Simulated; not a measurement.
NaF (Fm-3m), the program with PBEsol, rigid bands: band gap 6.20 eV, N_c = 1.05e19 cm⁻³ and N_v = 1.18e21 cm⁻³ at 300 K, conductivity masses of 0.567 mₑ (electrons) and 6.70 mₑ (holes). Take k_BT = 0.02585 eV.

Task: What thermal injection velocity √(2k_BT/πm) limits a ballistic channel?

Result: 7.15e6 cm/s for electrons and 2.08e6 cm/s for holes, a ratio of √(m_h/m_e) = 3.44, for dilute carriers.

Task: Find the intrinsic carrier density and the intrinsic Fermi level.

Result: n_i = √(N_c N_v) exp(−E_g/2k_BT) = 1.11e20 × exp(−119.91) = 9.3e-33 cm⁻³. The level lies (k_BT/2) ln(N_v/N_c) = 61 meV from mid-gap (positive towards the conduction band). Each 0.1 eV added to the gap lowers n_i by a factor of 6.9.

Task: A film of it is 8 nm thick. Estimate the confinement energies in an infinite well.

Result: ħ²π²/(2m t²) = 0.376 eV·nm²/(m/mₑ × t²) gives 10.4 meV for electrons and 0.877 meV for holes, so the gap would widen to about 6.21 eV. Finite barriers and nonparabolic bands lower this, and with several valleys or bands the heaviest mass along the normal sets the lowest level, not this average.

Rigid, parabolic bands with the computed gap. PBEsol puts the gap of NaF far too low, so the real n_i is smaller by many orders of magnitude. Holes in NaF self-trap on the fluorine ions, so the hole velocity and confinement energy are those of an idealised band, not of real carriers; masses take one relaxation time for all states. Spin-orbit coupling is left out.
